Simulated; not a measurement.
```
CELL_PARAMETERS angstrom
     -3.20113     0.00500    -5.01389
      3.20114     0.00493    -5.01389
      3.20119    -5.55443     0.00537
ATOMIC_POSITIONS crystal
  Al 0.90255 0.58681 0.32701
  Al 0.41382 0.07554 0.32701
  Nb 0.92528 0.58996 0.83532
  Al 0.41691 0.07400 0.84291
  Li 0.83521 0.15681 0.17841
  Al 0.35215 0.67221 0.17994
  Al 0.83412 0.17749 0.65470
  Al 0.33219 0.67942 0.65470
  N  0.72344 0.39686 0.34223
  N  0.23909 0.88121 0.34223
  N  0.72721 0.41291 0.81430
  N  0.21674 0.88555 0.83119
  N  0.15048 0.47265 0.17784
  N  0.62466 0.96192 0.16275
  N  0.15336 0.46804 0.66475
  N  0.63279 0.98862 0.66475
```

Values marked by level come from PBE (plane waves to 420 eV, PAW); HSE06 (plane waves to 420 eV, PAW). Geometries and values that name no level are of the first. Scalar-relativistic, without spin–orbit coupling; the runs are not spin-polarised; PBE gaps are too small against experiment. Its k-point mesh 5×5×4, Fermi–Dirac width 0.01 eV. HSE06 ran on meshes of its own (3×3×3); its edges and gaps are taken over the mesh and over extra points off it, mostly where PBE has its edges.

Q: Give the composition and order of this alloy cell, and its volume, bond lengths and gap.

A: A 16-atom cell of (Al,Li,Nb)N started in the wurtzite structure, site fractions Al 0.750, Li 0.125, Nb 0.125, short-range order -0.18 in the first shell of the mixed sites (0 is random, a negative value favours unlike neighbours), space group Cm at the end.
The volume per atom is 11.14 Å³ and the Al–N bonds comes out as 1.917 Å on average, from 1.821 to 2.012 (24). The N–Nb bonds comes out as 1.960 Å on average, from 1.884 to 1.990 (4). The Li–N bonds comes out as 2.043 Å on average, from 1.991 to 2.156 (4). The bond counts in brackets come to four N neighbours per cation on average, as in wurtzite. The PBE gap over the mesh and a search of the zone comes out as 2.14 eV and the HSE06 gap (3×3×3 mesh) comes out as 3.37 eV.
